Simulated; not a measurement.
## ZrSiO4 under a change: Si → Pb

The parent structure is ZrSiO₄ (space group I4_1/amd, No. 141; a = 6.6163 Å, c = 5.9767 Å).

Now apply this change: Pb takes the place of Si on all its sites; the structure is relaxed again.

Computed with PBEsol, no spin-orbit coupling. k-mesh 6×6×6 (Γ-centred); smearing 0.05 eV (Fermi–Dirac).

```json
[
 {"quantity": "volume per atom", "base": "10.90 Å³", "changed": "13.69 Å³", "shift": "+2.79 Å³"},
 {"quantity": "density", "base": "4.65 g/cm³", "changed": "7.33 g/cm³", "shift": "+2.674 g/cm³"},
 {"quantity": "lattice parameter a", "base": "661.6 pm", "changed": "682.4 pm", "shift": "+20.8 pm"},
 {"quantity": "c/a ratio", "base": "0.903", "changed": "1.034", "shift": "+0.131"},
 {"quantity": "space group", "base": "I4_1/amd (No. 141)", "changed": "I4_1/amd (No. 141)", "shift": "–"},
 {"quantity": "shortest interatomic distance", "base": "163.0 pm", "changed": "205.1 pm", "shift": "+42.1 pm"},
 {"quantity": "band gap (an upper bound: an edge found on the path is not a true extremum; the base alone)", "base": "4.71 eV", "changed": "1.02 eV", "shift": "-3.69 eV"}
]
```

Final structure:

```
CELL_PARAMETERS angstrom
     -3.41194     3.41194     3.52765
      3.41194    -3.41194     3.52765
      3.41194     3.41194    -3.52765
ATOMIC_POSITIONS crystal
  O  0.08511 0.27319 0.81192
  O  0.66489 0.97681 0.68808
  O  0.28873 0.97681 0.31192
  O  0.46127 0.27319 0.18808
  O  0.72681 0.91489 0.18808
  O  0.02319 0.71127 0.68808
  O  0.02319 0.33511 0.31192
  O  0.72681 0.53873 0.81192
  Pb 0.50000 0.50000 0.00000
  Pb 0.25000 0.75000 0.50000
  Zr 0.75000 0.25000 0.50000
  Zr 0.00000 0.00000 0.00000
```

With Pb present, leaving out spin-orbit coupling can change the band edges. Stability against distortions was not tested. As relaxed here, ZrPbO4 is a hypothetical phase, not in the database extracts checked.
